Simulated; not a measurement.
The starting structures come from a database of crystals and need not be the phases stable at ambient conditions.

Here is the system:

```
CoO
1.0
    1.60222     0.92504     5.13294
   -1.60222     0.92504     5.13294
    0.00000    -1.85008     5.13294
Co O
2 2
Direct
  0.99949   0.99949   0.99949
  0.49950   0.49950   0.49950
  0.37550   0.37550   0.37550
  0.87553   0.87553   0.87553
```

The cell is taken as given; by PBEsol+U it stands under a pressure of 2.8 GPa.

Signs of the converged moments (0: under 0.4 μB), in the order of the atoms: − + 0 0.

Imposed collinear antiferromagnetic (compensated) reference state. Couplings at constrained moments on a 10×10×10 mesh, U_eff Co 3.32 eV. Fermi-Dirac width 0.05 eV. Tables hold the largest couplings alone.

Convention: E = −Σ J_ij e_i·e_j over ordered pairs i ≠ j of unit vectors, so each pair counts twice and J > 0 favours parallel moments.

Q: Predict the site moments and the largest exchange couplings from PBEsol+U.

A: Moments (μB, in spheres of 0.41 times each site's shortest bond): Co1 -2.32, Co2 2.32.

| site | partner | distance (Å) | neighbours | J (meV) |
|---|---|---|---|---|
| Co1 | Co2 | 3.16 | 3 | -7.64 |
| Co1 | Co2 | 3.16 | 3 | -7.63 |
| Co1 | Co1 | 3.20 | 6 | -7.67 |
| Co2 | Co2 | 3.20 | 6 | -7.67 |
| Co1 | Co2 | 4.50 | 3 | -0.98 |
| Co1 | Co2 | 4.50 | 3 | -0.98 |
| Co1 | Co1 | 5.55 | 6 | 0.16 |
| Co2 | Co2 | 5.55 | 6 | 0.16 |
